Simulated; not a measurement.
Functionals compared on a 2x2 cell of the (110) surface of RhAl (cut with top plane Al + Rh), in the program (plane waves, PAW). The structure was relaxed with PBE; the other rows are single points on it. Cutoff 420 eV (500 eV for r2SCAN).

Set-up: 32 atoms, 6.5 Å thick at the start (thin: gaps and levels are the slab's own); mesh 5x4x1; 0.1 eV smearing; dipole correction on; 16 atoms held, the rest relaxed; held to the start's symmetry, so lower structures may exist; no spin, no spin-orbit, no U. These notes are the PBE run's.

| functional | work function of the top face (eV) | rough cost of the single point |
|---|---|---|
| PBE | 4.82 | – |
| RPBE | 4.70 | roughly 5 core-minutes |
| r2SCAN | [?] | around 10 core-minutes (rough) |

### Question
Complete the blanks.

### Answer

- r2SCAN, work function of the top face (eV): 4.87

The program is a code for electronic structure.
